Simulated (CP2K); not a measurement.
A short convergence ladder for AlSb (R3m, 2 atoms in the cell)

```yaml
crystal:
  lattice:
    - [4.32861, 0.00000, 0.00000]
    - [2.16431, 3.74869, 0.00000]
    - [2.16431, 1.24956, 3.53430]
  atoms:
    - { symbol: Al, position: [0.00472, 0.00472, 0.00472] }
    - { symbol: Sb, position: [0.25000, 0.25000, 0.25000] }
```

Base method: PBE, GPW, DZVP-MOLOPT-SR-GTH basis, GTH-PBE potentials (GTH_POTENTIALS) in CP2K 2026.2.

Base settings: CUTOFF = 400 Ry; REL_CUTOFF = 50 Ry; SMEAR/METHOD = FERMI_DIRAC; ELECTRONIC_TEMPERATURE = 116.05 K; KPOINTS/SCHEME = MONKHORST-PACK 3 3 3; XC_FUNCTIONAL = PBE; Al/BASIS_SET = DZVP-MOLOPT-SR-GTH-q3; Al/POTENTIAL = GTH-PBE-q3; Sb/BASIS_SET = DZVP-MOLOPT-SR-GTH-q5; Sb/POTENTIAL = GTH-PBE-q5.

**The width of Fermi-Dirac smearing**

The mesh stays at the base's, so the ladder's end is converged at best in this setting alone.

Only quantities that move along the ladder and can be compared are tabulated; the gap is left out on so coarse a mesh.

| ELECTRONIC_TEMPERATURE | free energy less the last step's (meV/atom) | pressure (GPa) | largest difference of a force vector from the last step's (eV/Å) |
|---|---|---|---|
| 11604.5 K | -638.13 | 7.28 | 0.129 |
| 5802.26 K | -99.37 | 4.91 | 0.079 |
| 2320.9 K | -3.24 | 4.20 | 0.018 |
| 1160.45 K | -0.06 | 4.18 | 0.001 |
| 232.09 K | 0.00 | 4.18 | 0.000 |

Widest ELECTRONIC_TEMPERATURE that holds the pressure within 0.05 GPa of the last step, with all finer ones: 2320.9 K; the step before is off by 0.72 GPa.

Widest ELECTRONIC_TEMPERATURE that holds the free energy within 0.5 meV/atom of the last step, with all finer ones: 1160.45 K; the step before is off by 3.2 meV/atom.

Widest ELECTRONIC_TEMPERATURE that holds the forces within 0.01 eV/Å of the last step, with all finer ones: 1160.45 K; the step before is off by 0.018 eV/Å.

On the base run: the starting cell has typed, rounded lattice constants, without a prior relaxation at this level. Its lattice was rescaled by up to half a per cent. One atom was moved a little off its site on purpose. Values carry the incompleteness of an atom-centred basis. In the base run, with a pressure of about 4 GPa the cell is away from its equilibrium volume at this level.
